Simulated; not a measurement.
A computed series for HgTe: element substitutions

Base system: HgTe in the zinc blende structure (space group F-43m, No. 216; a = 6.6507 Å).

Each row replaces one element on all its sites; cell and atoms are relaxed.

Levels (PAW): PBE (420 eV, without spin-orbit coupling); r2SCAN (500 eV, no SOC).

The base cell above is that of PBE; each level relaxes its own structures.

```tsv
case	volume per atom, PBE	volume per atom, r2SCAN
Te → Sb	34.99 Å³	___
Hg → Pd	27.64 Å³	___
Hg → Au	30.89 Å³	29.93 Å³
Te → H	15.84 Å³	15.25 Å³
```

Some entries are withheld; estimate them.


- Te → Sb, volume per atom, r2SCAN: 33.51 Å³
- Hg → Pd, volume per atom, r2SCAN: 26.96 Å³

PBE lies above r2SCAN in every row, by 0.59 Å³ to 1.48 Å³. They put the cases in the same order.

Relaxations started from symmetric cells, and stability against distortions was not tested. As relaxed here, HgSb, PdTe, AuTe and HgH are hypothetical phases, not in the database extracts checked. All final runs are without spin polarisation. An odd electron count without spin: HgSb, AuTe and HgH.
